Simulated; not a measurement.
Cell and atoms of hydrogenated liquid or glassy (it is in mid-quench) silicon nitride (Si30N40H): The frame is taken from the quench, at a set temperature of 2392 K (mean kinetic temperature of the ramp that ends there 2689 K), run with the CHGNet potential and a short-range wall. N atoms were pushed apart under 1.9 Å during the dynamics, to hinder bonds among them. The volume is set by the preparation, not predicted. It is a model cell: composition and starting density were chosen by hand, and all elements were melted together. Formal charges leave 1 electron over. Levels lie close to the Fermi energy in this frame, and no moments were tried. The stretch lasted under a few ps.

```xyz
71
Lattice="9.2619 0.0000 0.0000 0.0000 9.2619 0.0000 0.0000 0.0000 9.2619" Properties=species:S:1:pos:R:3 pbc="T T T"
Si     5.2262     6.7676     9.1379
Si     0.9208     5.8848     1.2915
Si     7.1021     3.2296     5.3631
Si     2.8533     6.1832     7.2730
Si     8.0902     0.2574     6.9501
Si     0.4554     4.9645     4.0212
Si     3.0375     3.6983     2.8085
Si     5.1150     4.9874     1.7959
Si     6.0619     8.6056     4.5238
Si     3.6496     3.4751     5.4113
Si     6.1550     1.6565     4.7958
Si     4.4582     8.6668     7.1732
Si     1.5489     2.0727     6.5326
Si     8.9231     8.0374     3.9063
Si     1.8751     8.0301     4.7484
Si     1.5449     8.6402     7.3657
Si     6.9053     6.3020     6.1856
Si     4.7967     0.9344     1.7817
Si     5.3017     4.3979     7.6610
Si     0.1362     4.6522     7.7285
Si     3.0212     4.5118     9.2404
Si     2.2585     1.7491     0.8838
Si     3.7922     7.9002     2.3141
Si     9.1062     1.9233     0.0718
Si     6.3776     1.2214     8.9780
Si     4.2786     5.9081     4.6090
Si     1.5180     8.9362     1.4971
Si     8.2929     4.4935     1.1901
Si     6.7255     2.9367     2.1672
Si     4.1381     1.6089     8.0350
N      4.5760     4.7616     3.2376
N      0.5493     2.9316     8.0691
N      5.0775     8.9871     2.9229
N      7.4669     1.7325     6.0840
N      0.9790     8.9379     3.1650
N      2.4781     7.4968     6.4002
N      6.7802     2.7860     3.7460
N      0.0628     5.6165     6.1932
N      2.1734     4.7414     1.2974
N      3.1156     6.9340     3.8086
N      2.8576     0.5967     7.3646
N      5.8104     6.5851     4.8342
N      6.3686     1.1687     1.4818
N      0.5541     0.3701     6.4940
N      4.6252     4.8596     9.2313
N      4.0264     6.9114     7.9713
N      6.7639     4.5797     6.9831
N      4.8282     0.3855     5.7857
N      7.5863     8.4535     5.7882
N      0.8900     0.6221     0.3630
N      3.0511     2.7146     8.8132
N      9.1101     5.0097     9.2275
N      2.1367     4.1812     4.1560
N      2.0219     5.1297     7.9904
N      6.5360     6.9073     7.8546
N      3.5093     2.2733     2.2353
N      7.5086     8.3437     3.1377
N      5.3120     2.7911     8.2950
N      4.9752     0.3588     8.6784
N      3.9294     5.0793     5.9903
N      7.9541     0.5214     8.6285
N      8.2613     2.7768     1.3138
N      8.3294     4.5828     5.2573
N      1.8545     7.2588     1.0939
N      5.2212     3.2079     5.2397
N      4.6892     6.9836     1.4697
N      8.8600     5.3136     2.5932
N      0.3498     6.8029     4.6961
N      3.2548     0.0841     1.2394
N      6.5975     4.4961     1.5725
H      7.2323     8.6428     2.2527
```

Level of theory: PBE, scalar-relativistic without spin-orbit coupling (plane waves to 420 eV, PAW). Sampling: the zone centre alone; Fermi-Dirac width 0.1 eV; no spin polarisation, though the count of electrons is odd. One k-point is coarse where levels lie close to the Fermi energy, as here: forces can move by some tenths of an eV/Å on a denser mesh.

Task: What static pressure (without the ions' kinetic part) does the frame have on this sampling and cutoff?

Result: 9.48 GPa

Task: List the forces that the calculation returns.

Result: 
```json
[
 {"atom": "Si1", "Fx": "1.08", "Fy": "-0.35", "Fz": "-2.77"},
 {"atom": "Si2", "Fx": "0.48", "Fy": "0.29", "Fz": "-0.23"},
 {"atom": "Si3", "Fx": "4.91", "Fy": "10.62", "Fz": "6.50"},
 {"atom": "Si4", "Fx": "0.86", "Fy": "-0.78", "Fz": "-6.08"},
 {"atom": "Si5", "Fx": "0.77", "Fy": "2.56", "Fz": "-2.27"},
 {"atom": "Si6", "Fx": "-0.72", "Fy": "0.97", "Fz": "3.24"},
 {"atom": "Si7", "Fx": "-1.09", "Fy": "5.76", "Fz": "-0.32"},
 {"atom": "Si8", "Fx": "-1.42", "Fy": "5.59", "Fz": "-3.93"},
 {"atom": "Si9", "Fx": "1.40", "Fy": "-3.09", "Fz": "-1.88"},
 {"atom": "Si10", "Fx": "-4.27", "Fy": "0.29", "Fz": "0.84"},
 {"atom": "Si11", "Fx": "-5.99", "Fy": "-7.84", "Fz": "1.42"},
 {"atom": "Si12", "Fx": "-1.03", "Fy": "-1.51", "Fz": "0.98"},
 {"atom": "Si13", "Fx": "-0.10", "Fy": "-1.79", "Fz": "2.68"},
 {"atom": "Si14", "Fx": "-3.37", "Fy": "3.05", "Fz": "-1.36"},
 {"atom": "Si15", "Fx": "1.62", "Fy": "-4.33", "Fz": "-2.15"},
 {"atom": "Si16", "Fx": "2.35", "Fy": "0.39", "Fz": "2.01"},
 {"atom": "Si17", "Fx": "0.19", "Fy": "0.57", "Fz": "2.71"},
 {"atom": "Si18", "Fx": "-5.32", "Fy": "-1.24", "Fz": "2.76"},
 {"atom": "Si19", "Fx": "0.58", "Fy": "-1.70", "Fz": "0.22"},
 {"atom": "Si20", "Fx": "3.59", "Fy": "-1.58", "Fz": "-3.74"},
 {"atom": "Si21", "Fx": "-2.88", "Fy": "-3.74", "Fz": "-3.31"},
 {"atom": "Si22", "Fx": "4.08", "Fy": "1.18", "Fz": "-1.19"},
 {"atom": "Si23", "Fx": "-3.50", "Fy": "2.48", "Fz": "4.48"},
 {"atom": "Si24", "Fx": "-2.75", "Fy": "-0.56", "Fz": "-1.75"},
 {"atom": "Si25", "Fx": "1.77", "Fy": "1.32", "Fz": "-0.31"},
 {"atom": "Si26", "Fx": "1.21", "Fy": "1.68", "Fz": "-3.71"},
 {"atom": "Si27", "Fx": "1.48", "Fy": "-6.48", "Fz": "2.58"},
 {"atom": "Si28", "Fx": "-3.32", "Fy": "-2.12", "Fz": "3.38"},
 {"atom": "Si29", "Fx": "2.37", "Fy": "-4.43", "Fz": "-2.73"},
 {"atom": "Si30", "Fx": "-3.46", "Fy": "3.48", "Fz": "-0.08"},
 {"atom": "N31", "Fx": "-3.85", "Fy": "-2.17", "Fz": "2.76"},
 {"atom": "N32", "Fx": "-0.91", "Fy": "-1.32", "Fz": "-2.27"},
 {"atom": "N33", "Fx": "-1.68", "Fy": "-0.75", "Fz": "3.35"},
 {"atom": "N34", "Fx": "-1.53", "Fy": "0.86", "Fz": "-1.80"},
 {"atom": "N35", "Fx": "0.67", "Fy": "-0.37", "Fz": "2.78"},
 {"atom": "N36", "Fx": "-3.56", "Fy": "4.05", "Fz": "-3.50"},
 {"atom": "N37", "Fx": "2.70", "Fy": "-0.34", "Fz": "-0.38"},
 {"atom": "N38", "Fx": "-3.18", "Fy": "-3.88", "Fz": "2.17"},
 {"atom": "N39", "Fx": "0.72", "Fy": "-3.03", "Fz": "5.74"},
 {"atom": "N40", "Fx": "-0.43", "Fy": "3.23", "Fz": "-0.02"},
 {"atom": "N41", "Fx": "0.51", "Fy": "-0.21", "Fz": "-0.24"},
 {"atom": "N42", "Fx": "1.13", "Fy": "2.96", "Fz": "0.90"},
 {"atom": "N43", "Fx": "1.04", "Fy": "4.66", "Fz": "-1.52"},
 {"atom": "N44", "Fx": "-0.72", "Fy": "1.99", "Fz": "-1.29"},
 {"atom": "N45", "Fx": "2.05", "Fy": "2.79", "Fz": "0.94"},
 {"atom": "N46", "Fx": "4.29", "Fy": "6.32", "Fz": "2.09"},
 {"atom": "N47", "Fx": "1.88", "Fy": "0.87", "Fz": "-2.51"},
 {"atom": "N48", "Fx": "1.33", "Fy": "-1.66", "Fz": "-1.69"},
 {"atom": "N49", "Fx": "-1.60", "Fy": "-4.24", "Fz": "-2.60"},
 {"atom": "N50", "Fx": "0.88", "Fy": "3.30", "Fz": "-0.66"},
 {"atom": "N51", "Fx": "-2.24", "Fy": "-0.63", "Fz": "2.66"},
 {"atom": "N52", "Fx": "-0.09", "Fy": "5.64", "Fz": "3.36"},
 {"atom": "N53", "Fx": "-1.71", "Fy": "-0.65", "Fz": "-0.11"},
 {"atom": "N54", "Fx": "-3.45", "Fy": "-3.55", "Fz": "1.84"},
 {"atom": "N55", "Fx": "-1.46", "Fy": "0.90", "Fz": "1.97"},
 {"atom": "N56", "Fx": "0.88", "Fy": "-1.62", "Fz": "-1.47"},
 {"atom": "N57", "Fx": "-1.25", "Fy": "-0.52", "Fz": "3.39"},
 {"atom": "N58", "Fx": "3.45", "Fy": "-2.69", "Fz": "-1.20"},
 {"atom": "N59", "Fx": "1.31", "Fy": "-3.91", "Fz": "-0.47"},
 {"atom": "N60", "Fx": "-1.98", "Fy": "-0.20", "Fz": "4.64"},
 {"atom": "N61", "Fx": "-1.71", "Fy": "2.38", "Fz": "0.10"},
 {"atom": "N62", "Fx": "2.07", "Fy": "-0.18", "Fz": "-1.13"},
 {"atom": "N63", "Fx": "3.67", "Fy": "0.89", "Fz": "-2.84"},
 {"atom": "N64", "Fx": "-1.96", "Fy": "1.96", "Fz": "0.60"},
 {"atom": "N65", "Fx": "1.58", "Fy": "-4.02", "Fz": "1.10"},
 {"atom": "N66", "Fx": "5.81", "Fy": "-6.75", "Fz": "-4.27"},
 {"atom": "N67", "Fx": "3.14", "Fy": "0.64", "Fz": "-2.61"},
 {"atom": "N68", "Fx": "3.40", "Fy": "-0.34", "Fz": "-1.64"},
 {"atom": "N69", "Fx": "-0.95", "Fy": "0.38", "Fz": "0.49"},
 {"atom": "N70", "Fx": "2.42", "Fy": "-0.02", "Fz": "-0.89"},
 {"atom": "H71", "Fx": "-0.21", "Fy": "0.53", "Fz": "-1.77"}
]
```
(forces in eV/Å)
